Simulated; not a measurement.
# A computed series for CsSnBr3: pressure series

Consider CsSnBr3 in the cubic perovskite structure (space group Pm-3m, No. 221).

```cif
data_Br3CsSn
_chemical_formula_sum 'Cs1 Sn1 Br3'
_space_group_name_H-M_alt 'P 1'
_space_group_IT_number 1
_cell_length_a 5.82884
_cell_length_b 5.82884
_cell_length_c 5.82884
_cell_angle_alpha 90.000
_cell_angle_beta 90.000
_cell_angle_gamma 90.000
loop_
_space_group_symop_operation_xyz
  'x, y, z'
loop_
_atom_site_label
_atom_site_type_symbol
_atom_site_fract_x
_atom_site_fract_y
_atom_site_fract_z
_atom_site_occupancy
Cs1 Cs 0.00000 0.00000 0.00000 1
Sn1 Sn 0.50000 0.50000 0.50000 1
Br1 Br 0.00000 0.50000 0.50000 1
Br2 Br 0.50000 0.50000 0.00000 1
Br3 Br 0.50000 0.00000 0.50000 1
```

Cell and atoms are relaxed at each pressure.

Computed with r2SCAN, no spin-orbit coupling.

```csv
pressure (GPa),volume per atom (Å³/atom)
-2,44.634
-1,41.679
0,39.607
0.9,38.150
2.1,?
4.5,34.170
15,28.585
22.5,26.301
30,24.672
```

Task: Fit the third-order Birch–Murnaghan form P(V) = (3B₀/2)[(V₀/V)^(7/3) − (V₀/V)^(5/3)]·[1 + (3/4)(B₀′ − 4)((V₀/V)^(2/3) − 1)] (squares taken in P) to the rows shown and predict the withheld row.

Result: Least squares on the printed values gives V₀ = 39.632 Å³/atom, B₀ = 22.3 GPa, B₀′ = 4.3; this predicts 36.611 Å³/atom, and the run gives 36.541 Å³/atom, 0.070 lower.

A case with no gap was solved on a k-mesh chosen for an insulator, which is coarse for it. Load acts through the strain it causes; cell and atoms are relaxed under it. Whether these cells are dynamically stable was not tested. No other phases were tried under pressure. All final runs are without spin polarisation. Many cubic perovskites are stable only at high temperature; tilts and polar distortions were not tested.
